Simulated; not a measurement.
End structure of a constructed model of the (111)A surface of zinc-blende GaAs (in the relaxation 2 Ga–O bonds formed; 1 As–O bonds broke), Ga-terminated, 2x2 O adatom at T4 (bottom of the slab: 3 H on 4 bottom sites):

```yaml
crystal:
  lattice:
    - [8.12558, 0.00000, 0.00000]
    - [-4.06279, 7.03696, 0.00000]
    - [0.00000, 0.00000, 29.50000]
  atoms:
    - { symbol: As, position: [0.00304, 0.99793, 0.33015] }
    - { symbol: As, position: [0.49594, 0.99797, 0.33047] }
    - { symbol: As, position: [0.00304, 0.50511, 0.33015] }
    - { symbol: As, position: [0.50150, 0.50075, 0.31294] }
    - { symbol: Ga, position: [0.34658, 0.19291, 0.35259] }
    - { symbol: Ga, position: [0.83444, 0.16722, 0.35289] }
    - { symbol: Ga, position: [0.34658, 0.65367, 0.35259] }
    - { symbol: Ga, position: [0.80898, 0.65449, 0.35298] }
    - { symbol: As, position: [0.33333, 0.16667, 0.43717] }
    - { symbol: As, position: [0.83333, 0.16667, 0.43717] }
    - { symbol: As, position: [0.33333, 0.66667, 0.43717] }
    - { symbol: As, position: [0.83333, 0.66667, 0.43717] }
    - { symbol: Ga, position: [0.16667, 0.33333, 0.46528] }
    - { symbol: Ga, position: [0.66667, 0.33333, 0.46528] }
    - { symbol: Ga, position: [0.16667, 0.83333, 0.46528] }
    - { symbol: Ga, position: [0.66667, 0.83333, 0.46528] }
    - { symbol: As, position: [0.16278, 0.33139, 0.55125] }
    - { symbol: As, position: [0.66356, 0.34216, 0.54985] }
    - { symbol: As, position: [0.16627, 0.83313, 0.54910] }
    - { symbol: As, position: [0.66356, 0.82139, 0.54985] }
    - { symbol: Ga, position: [0.99723, 0.99654, 0.57762] }
    - { symbol: Ga, position: [0.50763, 0.00381, 0.56920] }
    - { symbol: Ga, position: [0.99723, 0.50069, 0.57762] }
    - { symbol: Ga, position: [0.48674, 0.49337, 0.58655] }
    - { symbol: As, position: [0.00423, 0.98412, 0.66417] }
    - { symbol: As, position: [0.52377, 0.01189, 0.65139] }
    - { symbol: As, position: [0.00423, 0.52011, 0.66417] }
    - { symbol: As, position: [0.43669, 0.46834, 0.67990] }
    - { symbol: Ga, position: [0.33350, 0.10053, 0.70007] }
    - { symbol: Ga, position: [0.85621, 0.17810, 0.66780] }
    - { symbol: Ga, position: [0.33350, 0.73297, 0.70007] }
    - { symbol: Ga, position: [0.78143, 0.64071, 0.67563] }
    - { symbol: H, position: [0.99949, 0.00445, 0.27845] }
    - { symbol: H, position: [0.50508, 0.00254, 0.27875] }
    - { symbol: H, position: [0.99949, 0.49504, 0.27845] }
    - { symbol: O, position: [0.29227, 0.89613, 0.73753] }
```

Slab: 36 atoms, 13.5 Å thick at the start with caps and adatoms (thin: gaps and levels are the slab's own); k 3x3x1, smearing 0.025 eV, dipole-corrected; single point; on the structure that PBE left under its start's symmetry; spin-polarised, no spin-orbit, no U. The slab shows no gap on its mesh. The starting moment vanished. The program's check for a lower electronic state was not made. In PBE it is, or lies within 0.01 eV a 1x1 cell of, the lowest of the 2 structures of its composition computed so far; subsurface sites and larger cells were not tried.

Question: Give the work function of the top face at the level r2SCAN, at the PBE geometry and the start's symmetry.

Answer: 4.11 eV
